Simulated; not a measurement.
# CdGeAs2 in the chalcopyrite structure (space group I-42d, No. 122)

```yaml
crystal:
  lattice:
    - [-2.93676, 2.93676, 5.61322]
    - [2.93676, -2.93676, 5.61322]
    - [2.93676, 2.93676, -5.61322]
  atoms:
    - { symbol: Cd, position: [0.00000, 0.00000, 0.00000] }
    - { symbol: Cd, position: [0.75000, 0.25000, 0.50000] }
    - { symbol: Ge, position: [0.50000, 0.50000, 0.00000] }
    - { symbol: Ge, position: [0.25000, 0.75000, 0.50000] }
    - { symbol: As, position: [0.87500, 0.85102, 0.47602] }
    - { symbol: As, position: [0.14898, 0.62500, 0.02398] }
    - { symbol: As, position: [0.37500, 0.39898, 0.52398] }
    - { symbol: As, position: [0.60102, 0.12500, 0.97602] }
```

Calculations: LDA (plane waves to 420 eV, PAW, spin-orbit coupling left out). Γ-centred 8×8×8 mesh, Fermi–Dirac width 0.05 eV.

```yaml
volume_per_atom: 24.21 Å³
density: 5.74 g/cm³
band_gap: "below 0.11 eV, perhaps closed (0.11 eV is the separation on the band path, with the lowest empty level at Γ, but that band falls further away from Γ in the plane)"
total_energy: -5470.290 eV/atom (σ→0; compares only within this code and set-up)
```

Whether these cells are dynamically stable was not tested. The zero or small gap of CdGeAs2 can change with the level of theory.

The program is an electronic-structure code.
